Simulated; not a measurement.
# Several settings converged on the (111) slab of K2Te (cut from a parent of space group no. 225; 6 atoms in the cell)

```xyz
6
Lattice="5.7569 0.0000 0.0000 2.8784 4.9856 0.0000 0.0000 0.0000 21.0507" Properties=species:S:1:pos:R:3 pbc="T T T"
K      5.7569     3.3237     9.3502
K      0.0000     0.0000     7.0000
K      0.0000     0.0000    14.0507
K      2.8784     1.6619    11.7005
Te     2.8784     1.6619     8.1751
Te     5.7569     3.3237    12.8756
```

Base method: LDA (PW92), default PAW files made with PBE (plane waves).

Base settings: basis.ecutwfc = 420 eV; kpoints.mp_grid.grid = 5 5 1; hamiltonian.xc = lda; hamiltonian.pseudopotentials = {kind: paw} (the program's default PAW files); scf.occupations.method = fermi_dirac; scf.occupations.width = 0.05 eV.

The count of work is k-points × plane waves × bands × iterations; it is no time. Core times come from one kind of shared machine, to one figure; runs under 30 s give none.

**The vacuum**

The mesh stays at the base's, so the ladder's end is converged at best in this setting alone.

Only quantities that move along the ladder and can be compared are tabulated.

```tsv
vacuum between outermost atoms (Å)	free energy less the last step's (meV/atom)	largest difference of a force vector from the last step's (eV/Å)	gap on the mesh (eV)	count of work / last
3.0	42.21	0.459	1.624	0.27
4.0	9.53	0.077	1.539	0.30
5.0	2.65	0.017	1.607	0.33
6.0	0.87	0.004	1.703	0.35
7.0	0.31	0.001	1.788	0.44
8.0	0.11	0.000	1.850	0.41
10.0	0.02	0.000	1.913	0.46
12.0	0.00	0.000	1.934	0.51
14.0	0.00	0.000	1.940	0.57
17.0	0.00	0.000	1.942	0.65
20.0	0.00	0.000	1.943	0.73
25.0	0.00	0.000	1.943	0.86
30.0	0.00	0.000	1.943	1.0
```

Smallest vacuum between outermost atoms (Å) that holds the free energy within 5 meV/atom of the last step, with all finer ones: 5.0, at 0.33 of the last step's count of work; the step before is off by 9.5 meV/atom.

Smallest vacuum between outermost atoms (Å) that holds the gap on the mesh within 0.02 eV of the last step, with all finer ones: 12.0; the step before is off by 0.029 eV.

Smallest vacuum between outermost atoms (Å) that holds the forces within 0.01 eV/Å of the last step, with all finer ones: 6.0, at 0.35 of the last step's count of work; the step before is off by 0.017 eV/Å.

**The plane-wave cutoff**

The mesh stays at the base's, so the ladder's end is converged at best in this setting alone.

Only quantities that move along the ladder and can be compared are tabulated.

| basis.ecutwfc | free energy less the last step's (meV/atom) | largest difference of a force vector from the last step's (eV/Å) | gap on the mesh (eV) | count of work / last |
|---|---|---|---|---|
| 210 eV | 2105.61 | 0.018 | 1.920 | 0.14 |
| 250 eV | 377.29 | 0.009 | 1.931 | 0.16 |
| 295 eV | 41.16 | 0.001 | 1.939 | 0.21 |
| 355 eV | 2.00 | 0.000 | 1.940 | 0.27 |
| 420 eV | 0.52 | 0.000 | 1.940 | 0.35 |
| 505 eV | 0.13 | 0.000 | 1.940 | 0.46 |
| 630 eV | 0.05 | 0.000 | 1.940 | 0.65 |
| 840 eV | 0.00 | 0.000 | 1.940 | 1.0 |

Coarsest basis.ecutwfc that holds the forces within 0.01 eV/Å of the last step, with all finer ones: 250 eV, at 0.16 of the last step's count of work; the step before is off by 0.018 eV/Å.

Coarsest basis.ecutwfc that holds the gap on the mesh within 0.01 eV of the last step, with all finer ones: 250 eV, at 0.16 of the last step's count of work; the step before is off by 0.020 eV.

Coarsest basis.ecutwfc that holds the free energy within 5 meV/atom of the last step, with all finer ones: 355 eV, at 0.27 of the last step's count of work; the step before is off by 41 meV/atom.

**The depth of the relaxed slab**

On a (111) slab of K2Te (cut from a parent of space group no. 225; 3 atoms in the cell), and deeper slabs.

In this ladder: relax = atoms; relax.f_tol = 0.02 eV/Å.

Surface energy = (E_slab − N e_bulk)/2A, with e_bulk from the bulk crystal on its finest mesh (104 k-points); errors per atom of slab and bulk, whose meshes differ, grow with N. The lattice was not relaxed with LDA: a slab whose atoms relax can release strain along its normal, which the bulk crystal keeps. This gain also grows with N and lowers the surface energy listed, so its drift with depth is not a property of the surface alone.

The mesh stays at the base's, so the ladder's end is converged at best in this setting alone.

Only quantities that move along the ladder and can be compared are tabulated.

```csv
atoms,surface energy (J/m²),gap on the mesh (eV),relaxation steps,core time / last (rough)
3,0.192,1.982,4,–
9,0.175,2.024,5,0.3
12,0.168,2.022,5,0.6
15,0.161,2.013,6,1
```

State of the surface energy at the end of the ladder: still drifting one way, by 0.014 J/m² over the last two steps, so the last step is no safe reference.

State of the gap on the mesh at the end of the ladder: still drifting one way, by 0.011 eV over the last two steps, so the last step is no safe reference.

On the base run: the starting cell comes from a database of computed structures (which also holds hypothetical and non-ambient phases and stackings), without a prior relaxation at this level. The slab is cut from that crystal, and its faces are unrelaxed. Its lattice was rescaled by up to half a per cent. Spin-orbit coupling is off. Spin polarisation is off, though cut faces can carry moments; a gap of a slab can lie between surface states.

Keys are those of the program.
